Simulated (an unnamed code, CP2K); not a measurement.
An unnamed-code input for a self-consistent single point of Ta2Co (I4/mcm, 6 atoms in the cell) (DFT, PBEsol, plane waves, PAW files made with PBE):

Unnamed-code input:
```yaml
crystal:
  lattice:
    - [-2.981297, 2.981297, 2.433105]
    - [2.981297, -2.981297, 2.433105]
    - [2.981297, 2.981297, -2.433105]
  atoms:
    - { symbol: Ta, position_ang: [3.943362, 0.962065, 0.000000] }
    - { symbol: Ta, position_ang: [-0.962065, 2.019232, 2.433105] }
    - { symbol: Ta, position_ang: [2.019232, 0.962065, 2.433105] }
    - { symbol: Ta, position_ang: [0.962065, 2.019232, 0.000000] }
    - { symbol: Co, position_ang: [-0.000000, 0.000000, 3.649657] }
    - { symbol: Co, position_ang: [0.000000, 0.000000, 1.216552] }
kpoints:
  mp_grid:
    grid: [6, 6, 6]
hamiltonian:
  xc: pbesol
  pseudopotentials:
    paw: { folder: ./paw }
    kind: paw
scf:
  occupations:
    method: fermi_dirac
    width: 0.1
output:
  forces: true
  eigenvalues: true
  stress: true
```

Question: Translate this input to CP2K.

Answer: This is the input that was run; spellings and numerical settings could be chosen otherwise.

```
&GLOBAL
  PROJECT bulk
  RUN_TYPE ENERGY_FORCE
  PRINT_LEVEL LOW
&END GLOBAL
&FORCE_EVAL
  METHOD Quickstep
  STRESS_TENSOR ANALYTICAL
  &DFT
    BASIS_SET_FILE_NAME BASIS_MOLOPT
    POTENTIAL_FILE_NAME GTH_POTENTIALS
    &QS
      METHOD GPW
      EPS_DEFAULT 1E-10
    &END QS
    &MGRID
      CUTOFF 600
      REL_CUTOFF 40
      NGRIDS 5
    &END MGRID
    &SCF
      SCF_GUESS ATOMIC
      EPS_SCF 1E-6
      MAX_SCF 100
      ADDED_MOS 14
      &DIAGONALIZATION
        ALGORITHM STANDARD
      &END DIAGONALIZATION
      &MIXING
        METHOD BROYDEN_MIXING
        ALPHA 0.3
        NBUFFER 12
      &END MIXING
      &SMEAR ON
        METHOD FERMI_DIRAC
        ELECTRONIC_TEMPERATURE [K] 1160.45
      &END SMEAR
    &END SCF
    &KPOINTS
      SCHEME MONKHORST-PACK 6 6 6
      GAMMA_CENTERED T
    &END KPOINTS
    &XC
      &XC_FUNCTIONAL
        &PBE
          PARAMETRIZATION PBESOL
        &END PBE
      &END XC_FUNCTIONAL
    &END XC
    &PRINT
      &MO
        EIGENVALUES T
        OCCUPATION_NUMBERS T
        NDIGITS 8
        FILENAME mo
        &EACH
          QS_SCF 0
        &END EACH
        ADD_LAST NUMERIC
      &END MO
      &MULLIKEN OFF
      &END MULLIKEN
    &END PRINT
  &END DFT
  &SUBSYS
    &CELL
      ABC 4.86788100 4.86788126 4.86788123
      ALPHA_BETA_GAMMA 104.46736062 104.46735828 120.02270465
      PERIODIC XYZ
    &END CELL
    &COORD
      SCALED
      Ta       0.16135000     0.66135000     0.82270000
      Ta       0.83865000     0.33865000     0.17730000
      Ta       0.66135000     0.83865000     0.50000000
      Ta       0.33865000     0.16135000     0.50000000
      Co       0.75000000     0.75000000     0.00000000
      Co       0.25000000     0.25000000     0.00000000
    &END COORD
    &KIND Ta
      BASIS_SET DZVP-MOLOPT-SR-GTH-q13
      POTENTIAL GTH-PBE-q13
    &END KIND
    &KIND Co
      BASIS_SET DZVP-MOLOPT-SR-GTH-q17
      POTENTIAL GTH-PBE-q17
    &END KIND
  &END SUBSYS
  &PRINT
    &FORCES ON
    &END FORCES
    &STRESS_TENSOR ON
    &END STRESS_TENSOR
  &END PRINT
&END FORCE_EVAL
```

Basis settings and potentials, where a program has them, do not carry over. This input uses DFT PBEsol, GPW, DZVP-MOLOPT-SR-GTH basis, GTH-PBE potentials (GTH_POTENTIALS).

The starting cell comes from a database of computed structures (which also holds hypothetical and non-ambient phases and stackings), without a prior relaxation at this level. For this run, on top of that: lattice scaled by 0.98.
